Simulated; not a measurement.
System: BN (R3m, No. 160; start mp-13150; rhombohedral BN, a known layered phase stacked otherwise than hexagonal BN). Method: r²SCAN0 (plane waves, PAW).

Input file:

Input:
```yaml
crystal:
  lattice:
    - [1.2531014821, 0.7234783152, 3.2957428801]
    - [-1.2531014821, 0.7234783152, 3.2957428801]
    - [0.0, -1.4469571189, 3.2957427729]
  atoms:
    - { symbol: B, position: [0.9996974148, 0.9996974148, 0.9996974148] }
    - { symbol: N, position: [0.3327355852, 0.3327355852, 0.3327355852] }
basis:
  ecutwfc: 520
  ecutrho_ratio: 4
  xc_grid: 3
kpoints:
  mp_grid: { grid: [12, 12, 12] }
  band_path: { path: [[0, 0, 0], [-0.007813, 0.299479, -0.320313]], npoints: 1 }
hamiltonian:
  xc: r2scan0
  dispersion: none
  pseudopotentials: { kind: paw }
scf:
  occupations: { method: fermi_dirac, width: 0.01 }
  convergence: { dr2_threshold: 0.0000000002 }
output:
  forces: true
  stress: true
  eigenvalues: true
  write_bands: true
```

Output (set-up and result lines):

```
WARN output.stress: scf.exx.energy_threshold = 1e-6 eV is looser than the 2e-8 eV advised for a stress under a hybrid functional (1e-8 eV for each atom of the …
Crystal: 2 atoms, lattice volume = 17.927 Å³
Basis set: ecut = 520 eV, 499 PW (Γ), FFT grids on a1−a3, a2−a3, a3, exchange–correlation on 60×60×81 points (27 copies of the dense FFT grid, shifted against one another)
Bands: 8, of which v1, the nominal top of the filled ones, is band 4 counted from 1 (3 counted from 0)
Symmetry: 6 space group operations
Space group: R3m (ITA 160), of the structure as read, at distance tolerance 2.6e-5 Å
k-points: 189 of 1728 (time reversal used)
Functional: x = r2scan, c = r2scan; τ floored in thin density (d = 2e-4 eV/Å³), warm-up for x = 0.75 r2scan + 0.25 exact, c = r2scan; τ floored in thin density (d = 2e-4 eV/Å³)
SCF iter   1: F=—  HF=-544.057857 eV  |F-HF|=—  |Δ(HF+E_count)|=         —  Δρ=8.55e-3  dr2=9.38e-3  dr2_τ=3.40e-1
SCF iter   2: F=-544.122726 eV  HF=-544.123004 eV  |F-HF|=2.78e-4  |Δ(HF+E_count)|=   6.51e-2  Δρ=5.12e-3  dr2=2.02e-3  dr2_τ=1.47e-4
Crystal: 2 atoms, lattice volume = 17.927 Å³
Initial density: handed on by an earlier stage of this run
Functional: x = 0.75 r2scan + 0.25 exact, c = r2scan; τ floored in thin density (d = 2e-4 eV/Å³)
  ...
Crystal: 2 atoms, lattice volume = 17.927 Å³
SCF iter   3: F=—  HF=-543.892690 eV  |F-HF|=—  |Δ(HF+E_count)|=  1.24e-10  Δρ=4.90e-6  dr2=8.39e-10  dr2_τ=1.95e-10
SCF iter   4: F=-543.892690 eV  HF=-543.892690 eV  |F-HF|=3.18e-12  |Δ(HF+E_count)|=   1.89e-9  Δρ=3.52e-7  dr2=1.54e-11  dr2_τ=2.90e-12
SCF 3 converged in 4 iterations: F = -543.892690 eV  dr2 = 1.54e-11
Free energy (F): -543.892690 eV
Internal energy: -543.892690 eV  (E = F + TS)
E sigma→0 (E₀):  -543.892690 eV
Fermi energy:    6.706454 eV
--- Stress (GPa, compression-positive) ---
       -7.593944      -0.000000      -0.000000
       -0.000000      -7.593944      -0.000000
       -0.000000      -0.000000       1.118184
  P = ⅓ Tr σ = -4.6899 GPa (-46.899 kbar)
```

The PAW data were made under PBE.

Note: cell and atoms aren't relaxed at this level (pressure -4.7 GPa). Note: the cell has widely spaced layers and the level no dispersion term, so their spacing and the moduli can rest on weak binding.

A start named mp-… is a Materials Project structure.
